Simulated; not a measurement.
## Antifluorite Li2O: properties by level of theory

Reference values: lattice constant a 4.573 Å (measured, low temperature, a(T) extrapolated to 0 K; zero-point expansion not removed; as tabulated in Shukla et al. (1998), arXiv:cond-mat/9803380); bulk modulus 89 GPa (measured, low temperature, extrapolated to 0 K; zero-point effect not removed; as tabulated in Shukla et al. (1998), arXiv:cond-mat/9803380); cohesive energy 4.06 ± 0.03 eV/atom (worked out here from tabulated enthalpies at 298 K, copied from a table, unchecked, brought to a static lattice with a Debye model, atoms in their spin–orbit ground levels; inputs from the CRC Handbook); band gap 8 eV (measured, temperature not stated, no zero-point or thermal correction; as tabulated in Das et al. (2018), arXiv:1807.05623).

```
level (code)           lattice parameter a (Å)  bulk modulus B0 (GPa)  cohesive energy (eV/atom)  band gap (eV)
---------------------  -----------------------  ---------------------  -------------------------  -------------
revPBE                              ?                   72.9                          ?           5.01
PBE-D4                              ?                   82.4                          ?           5.03
rVV10                               ?                   81.6                          ?           5.00
r²SCAN                              -                   87.1                          ?              ?
HSE06-D3(BJ)                    4.458                    101                          ?           6.83
LC-ωPBE                         4.576                   88.5                       3.93          11.94
```

Question: Some entries are withheld; supply them.

Answer: 
- revPBE, lattice parameter a (Å): 4.685
- revPBE, cohesive energy (eV/atom): 3.70
- PBE-D4, lattice parameter a (Å): 4.592
- PBE-D4, cohesive energy (eV/atom): 4.03
- rVV10, lattice parameter a (Å): 4.612
- rVV10, cohesive energy (eV/atom): 4.10
- r²SCAN, cohesive energy (eV/atom): 3.98
- r²SCAN, band gap (eV): 5.77
- HSE06-D3(BJ), cohesive energy (eV/atom): 4.16

Differences from the reference values (errors of the level alone only where the reference is corrected to a static lattice):

```json
[
 {"level": "revPBE", "lattice constant a (%)": "+2.45", "bulk modulus (%)": "-18.1", "cohesive energy (eV/atom)": "-0.36", "band gap (eV)": "-2.99"},
 {"level": "PBE-D4", "lattice constant a (%)": "+0.42", "bulk modulus (%)": "-7.4", "cohesive energy (eV/atom)": "-0.03", "band gap (eV)": "-2.97"},
 {"level": "rVV10", "lattice constant a (%)": "+0.85", "bulk modulus (%)": "-8.3", "cohesive energy (eV/atom)": "+0.04", "band gap (eV)": "-3.00"},
 {"level": "r²SCAN", "bulk modulus (%)": "-2.1", "cohesive energy (eV/atom)": "-0.08", "band gap (eV)": "-2.23"},
 {"level": "HSE06-D3(BJ)", "lattice constant a (%)": "-2.51", "bulk modulus (%)": "+13.5", "cohesive energy (eV/atom)": "+0.10", "band gap (eV)": "-1.17"},
 {"level": "LC-ωPBE", "lattice constant a (%)": "+0.07", "bulk modulus (%)": "-0.6", "cohesive energy (eV/atom)": "-0.13", "band gap (eV)": "+3.94"}
]
```

Nearest: lattice constant a, not ranked (one source); bulk modulus, not ranked (one source); cohesive energy, not ranked (one source); band gap, not ranked (one source).

Computed values are for a static lattice.  Values are at the level's own relaxed cell; r²SCAN at the measured cell. Cutoffs and k meshes differ between the levels. The program's density-functional and Hartree–Fock values are scalar-relativistic unless marked +SOC, with PAW data made under PBE.

The program's density-functional and Hartree–Fock values are scalar-relativistic unless marked +SOC, with PAW data made under PBE.

Differences are worked out from the printed values.

Free atoms are spin-polarised, in the lowest state found; at levels without +SOC their spin–orbit coupling is left out.
